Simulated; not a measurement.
# Unnamed-code run on Si2N2O (Cmc2_1, 10 atoms in the cell): self-consistent single point

Computed with r2SCAN, default PAW files made with PBE (plane waves; the unnamed code).

The input file:

Unnamed-code input:
```yaml
crystal:
  lattice:
    - [4.43450000, -2.74650000, 0.00000000]
    - [4.43450000, 2.74650000, 0.00000000]
    - [0.00000000, 0.00000000, 4.84900000]
  atoms:
    - { symbol: Si, position: [0.02780000, 0.33380000, 0.26900000] }
    - { symbol: Si, position: [0.97220000, 0.66620000, 0.76900000] }
    - { symbol: Si, position: [0.66620000, 0.97220000, 0.26900000] }
    - { symbol: Si, position: [0.33380000, 0.02780000, 0.76900000] }
    - { symbol: O, position: [0.78750000, 0.21250000, 0.23000000] }
    - { symbol: O, position: [0.21250000, 0.78750000, 0.73000000] }
    - { symbol: N, position: [0.09130000, 0.34410000, 0.62400000] }
    - { symbol: N, position: [0.90870000, 0.65590000, 0.12400000] }
    - { symbol: N, position: [0.65590000, 0.90870000, 0.62400000] }
    - { symbol: N, position: [0.34410000, 0.09130000, 0.12400000] }
basis:
  ecutwfc: 500.0 eV
kpoints:
  mp_grid: { grid: [5, 5, 5] }
hamiltonian:
  xc: r2scan
  pseudopotentials: { kind: paw }
scf:
  occupations: { method: fermi_dirac, width: 0.1 eV }
output:
  forces: true
  eigenvalues: true
  stress: true
```

The program printed (abridged):

```
WARN dft: RAYON_NUM_THREADS=1 ignored (pool sized by the plan → 1); use --threads N
Pseudopotentials: kind: paw
Pseudopotential: Si, paw, valence charge 4
Pseudopotential: O, paw, valence charge 6
Pseudopotential: N, paw, valence charge 5
Crystal: 10 atoms, lattice volume = 118.115 Å³
Basis set: ecut = 500 eV, 2971 PW (Γ), exchange–correlation on 160×160×144 points (64 copies of the dense FFT grid, shifted against one another)
Bands: 34, of which v1, the nominal top of the filled ones, is band 24 counted from 1 (23 counted from 0)
Symmetry: 4 space group operations
Space group: Cmc21 (ITA 36), of the structure as read, at distance tolerance 4.9e-5 Å
k-points: 27 of 125 (time reversal used)
PAW frozen core: Si, regenerated for the run's functional
PAW frozen core: O, regenerated for the run's functional
PAW frozen core: N, regenerated for the run's functional
Initial density: superposition of atomic densities (neutral atoms: chi_scale 0, normalization atom), corrected by the library's trained network
Initial wavefunctions: pseudopotential atomic-orbital guess
Eigensolver: davidson
Functional: x = r2scan, c = r2scan; τ floored in thin density (d = 2e-4 eV/Å³)
SCF iter   1: F=—  HF=-5245.216624 eV  |F-HF|=—  |Δ(HF+E_count)|=         —  Δρ=7.48e-3  dr2=6.14e-2  dr2_τ=1.10e0  ethr=1.77e-3  ⟨swp⟩=6.9  Hψ=5186  notcnv=0  defer=1
all-band conjugate gradients solve this SCF's bands
preconditioner: auto → Resta (q_TF=auto, 2.348 Å⁻¹)
SCF iter   2: F=—  HF=-5245.506422 eV  |F-HF|=—  |Δ(HF+E_count)|=   2.90e-1  Δρ=5.25e-3  dr2=2.25e-2  dr2_τ=9.78e-4  ethr=1.28e-4  ⟨swp⟩=2.0  Hψ=1962  notcnv=0  defer=90
SCF iter   3: F=—  HF=-5245.504079 eV  |F-HF|=—  |Δ(HF+E_count)|=   2.34e-3  Δρ=1.37e-3  dr2=1.79e-3  dr2_τ=4.08e-4  ethr=4.69e-5  ⟨swp⟩=2.5  Hψ=1529  notcnv=0  defer=90
SCF iter   4: F=—  HF=-5245.503760 eV  |F-HF|=—  |Δ(HF+E_count)|=   3.19e-4  Δρ=4.64e-4  dr2=1.69e-4  dr2_τ=4.41e-5  ethr=3.72e-6  ⟨swp⟩=2.0  Hψ=1476  notcnv=0  defer=90
SCF iter   5: F=—  HF=-5245.503745 eV  |F-HF|=—  |Δ(HF+E_count)|=   1.48e-5  Δρ=1.07e-4  dr2=1.78e-5  dr2_τ=6.69e-7  ethr=3.51e-7  ⟨swp⟩=2.0  Hψ=1454  notcnv=0  defer=90
SCF iter   6: F=—  HF=-5245.503751 eV  |F-HF|=—  |Δ(HF+E_count)|=   6.12e-6  Δρ=2.97e-5  dr2=1.68e-6  dr2_τ=3.03e-8  ethr=3.72e-8  ⟨swp⟩=2.0  Hψ=1477  notcnv=0  defer=90
SCF iter   7: F=-5245.503752 eV  HF=-5245.503752 eV  |F-HF|=2.39e-8  |Δ(HF+E_count)|=   6.18e-7  Δρ=6.29e-6  dr2=6.39e-8  dr2_τ=2.97e-9  ethr=2.08e-10  ⟨swp⟩=10.3  Hψ=4941  notcnv=0
SCF 1 converged in 7 iterations: F = -5245.503752 eV  dr2 = 6.39e-8
SCF converged after 7 iterations
Free energy (F): -5245.503752 eV
Harris-Foulkes:  -5245.503752 eV  (|F-HF|=2.39e-8)
Internal energy: -5245.503752 eV  (E = F + TS)
E sigma→0 (E₀):  -5245.503752 eV
Fermi energy:    8.095854 eV
--- Per-component energies (eV) ---
  E_band       = -109.418879
  E_kinetic    = 1086.330797
  E_local      = -2260.519908  (includes V_loc(G=0)·N_el)
  E_nonlocal   = 368.239831
  E_hartree    = 794.431901
  E_xc         = -602.481276
  E_vxc        = -767.030413  (∫ρ·V_xc dr)
  E_paw        = -2918.690682  (= ΣΔE_a)
  E_vpaw       = -169.170793  (= ΣTr[D̂ρ^β])
  E_aug_tail   = 0.002233  (compensation charges beyond the density's cutoff)
  E_vtau       = 43.867509  (kinetic-family band-sum trace: ∫τ·v_τ [+ j·A + Jᵃ·Aᵃ] dr)
  E_ewald      = -1712.328775
  E_core_change = -0.487872  (= ΣΔE_core)
  E_smearing   = -0.000000  (= −TS)
  E_closure    = 0.000000  (closes the sum)
  Σ components = -5245.503752   (vs F -5245.503752, Δ=0.00e0)
--- Forces (eV/Å), atoms counted from 1 ---
  atom   1  Si    -1.81423904    -0.73495467     1.26347599
  atom   2  Si     1.81423904     0.73495467     1.26347599
  atom   3  Si     1.81423904    -0.73495467     1.26347599
  atom   4  Si    -1.81423904     0.73495467     1.26347599
  atom   5  O      0.00000000    -0.20730589    -0.09546687
  atom   6  O      0.00000000     0.20730589    -0.09546687
  atom   7  N     -0.49788429    -0.73716444    -1.21574809
  atom   8  N      0.49788429     0.73716444    -1.21574809
  atom   9  N      0.49788429    -0.73716444    -1.21574809
  atom  10  N     -0.49788429     0.73716444    -1.21574809
  max |Σ_I F_I| component: 2.22e-5 eV/Å
--- Stress (GPa, compression-positive) ---
       -2.435186       0.000000       0.000000
        0.000000       6.208518       0.000000
        0.000000       0.000000      -0.608250
  P = ⅓ Tr σ = 1.0550 GPa (10.550 kbar)
  The stress holds the Pulay correction. Without it, at fixed plane waves, as pw.x and ABINIT print it: P = 1.0073 GPa
--- Band table (eV; the first three rows and the last of 27) ---
  k-point 0: bands = ["-14.9909", "-14.4510", "-12.0770", "-10.2975", "-10.2531", "-10.1636", "-4.1257", "-3.7396", "-3.3418", "-1.3279", "-0.5723", "-0.5229", "-0.0499", "0.5487", "1.0063", "1.8903", "2.4025", "2.8695", "3.0986", "3.2952", [...]
  k-point 1: bands = ["-14.9291", "-14.4916", "-11.9671", "-10.4649", "-10.2603", "-10.2238", "-4.3130", "-4.0636", "-2.7395", "-1.3437", "-0.6126", "-0.4816", "0.4357", "0.7797", "0.9971", "1.6763", "2.3930", "2.9161", "3.0123", "3.1504", "3.2635", [...]
  k-point 2: bands = ["-14.7766", "-14.6091", "-11.6299", "-11.0801", "-10.1933", "-10.1790", "-4.5794", "-4.5084", "-1.3011", "-1.1894", "-0.8842", "-0.3024", "0.3757", "0.6984", "1.2474", "1.5112", "2.2942", "2.3389", "3.0813", "3.2009", "3.4078", [...]
  k-point 26: bands = ["-14.5827", "-14.5235", "-12.0097", "-11.2773", "-10.4690", "-10.1947", "-3.1188", "-2.8183", "-2.7395", "-2.1823", "-0.3878", "0.1907", "0.4925", "0.6412", "0.9198", "1.4259", "1.8532", "2.1688", "2.8740", "2.9363", "3.5498", [...]
```

The run converged in 7 iterations.

The starting cell comes from a database of published, mostly measured structures (it also holds non-ambient and calculated ones), without a prior relaxation at this level. Forces in this geometry exceed 1 eV/Å. The unnamed code's pressure includes its estimate of the finite-basis (Pulay) stress.

Cost on one core of a shared machine: roughly 30 s.
